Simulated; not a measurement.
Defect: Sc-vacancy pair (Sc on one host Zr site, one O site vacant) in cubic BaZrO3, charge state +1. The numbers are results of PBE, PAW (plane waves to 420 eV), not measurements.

Cell of 60 host sites held at the relaxed PBE lattice; the Γ point alone; Fermi-Dirac width 0.01 eV, spin-restricted; finite-size errors left in. No zero-point or tunnelling terms. Spin-orbit coupling is left out. The host phase is not the lowest at 0 K, so the defect can set off distortions of the whole cell. The charge state is imposed; whether it is stable for some Fermi level was not computed. Forms of the defect that were not tried may lie lower. The start lies 0.038 eV above the lowest site run (PBE). The order of the sites in energy changes with the mesh.

Barriers: single points on a 2×2×2 k-point mesh shifted by half a step at the bands' geometries (they differ from the bands' own by up to 0.06 eV, and are uncertain by about as much).

The step: a nearby O atom hops onto the vacant site (Sc-vacancy distance between ideal sites 2.11 → 4.73 Å). Atoms about the jump, Cartesian Å from the middle of the jump, before and after:

| atom | x0 | y0 | z0 | x1 | y1 | z1 |
|---|---|---|---|---|---|---|
| O1 | -0.04 | -0.84 | -0.89 | 0.04 | 0.84 | 0.89 |
| Zr2 | 0.06 | 1.15 | -1.33 | 0.00 | 1.30 | -1.16 |
| Ba3 | 2.15 | -0.99 | 0.90 | 2.20 | -0.93 | 0.98 |
| Ba4 | -2.05 | -1.02 | 0.95 | -2.18 | -0.94 | 0.97 |
| Sc5 | 0.07 | 1.09 | 3.28 | -0.02 | 1.06 | 2.97 |
| O6 | 2.02 | 1.22 | -0.83 | 2.10 | 0.91 | -1.07 |
| O7 | -2.06 | 1.23 | -0.87 | -2.04 | 0.90 | -1.09 |
| O8 | -0.01 | -0.86 | 2.81 | 0.07 | -0.94 | 3.36 |
| O9 | -0.04 | -3.05 | 1.00 | 0.03 | -2.71 | 0.92 |
| O10 | -0.04 | 3.24 | -0.82 | 0.02 | 3.28 | -1.08 |
| O11 | -2.06 | 1.31 | 2.95 | -2.08 | 1.35 | 3.07 |
| O12 | 2.12 | 1.30 | 2.95 | 2.17 | 1.30 | 3.10 |

### Question
Give the saddle-point geometry and the barrier.

### Answer

```json
[
 {"atom": "O1", "x": "0.02", "y": "0.31", "z": "0.44"},
 {"atom": "Zr2", "x": "0.02", "y": "1.29", "z": "-1.25"},
 {"atom": "Ba3", "x": "2.16", "y": "-0.97", "z": "1.04"},
 {"atom": "Ba4", "x": "-2.14", "y": "-0.96", "z": "1.04"},
 {"atom": "Sc5", "x": "0.00", "y": "1.05", "z": "3.21"},
 {"atom": "O6", "x": "2.14", "y": "1.47", "z": "-1.16"},
 {"atom": "O7", "x": "-2.10", "y": "1.48", "z": "-1.16"},
 {"atom": "O8", "x": "0.07", "y": "-0.97", "z": "3.25"},
 {"atom": "O9", "x": "0.01", "y": "-2.84", "z": "0.94"},
 {"atom": "O10", "x": "0.02", "y": "3.34", "z": "-1.08"},
 {"atom": "O11", "x": "-2.07", "y": "1.28", "z": "2.96"},
 {"atom": "O12", "x": "2.14", "y": "1.27", "z": "2.97"}
]
```
It lies 0.50 eV above the start and 0.16 eV above the end. The saddle point's order was not checked.
